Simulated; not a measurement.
For L1₂ (Cu3Au-type) Pt₃Co, revPBE (plane waves, PAW) gives:

* **equilibrium lattice constant a**: 3.904 Å
* **bulk modulus**: 213 GPa
* **enthalpy of formation**: -0.069 eV/atom
* **magnetic moment on the Co site (inside its atomic sphere, not the cell's total)**: 2.07 μB

Q: What does r²SCANh (plane waves, PAW) give for the same quantities?

A: 
- lattice constant a: 3.871 Å (decreases by 0.8 %)
- bulk modulus: 244 GPa (rises by 15 %)
- formation enthalpy: -0.290 eV/atom (moves by -0.221 eV/atom)
- magnetic moment on the Co site: 2.41 μB (goes up by 0.34 μB)

Changes are worked out from the printed values.

Unless a cell is named, each level is at its own relaxed cell (revPBE 14.88, r²SCANh 14.50 Å³/atom).

Levels without +SOC leave out spin–orbit coupling, which shifts energies and cells of such heavy elements.

Spin-polarised runs: revPBE (parallel moments), r²SCANh (parallel moments).

The program's density-functional and Hartree–Fock values are scalar-relativistic unless marked +SOC, with PAW data made under PBE.
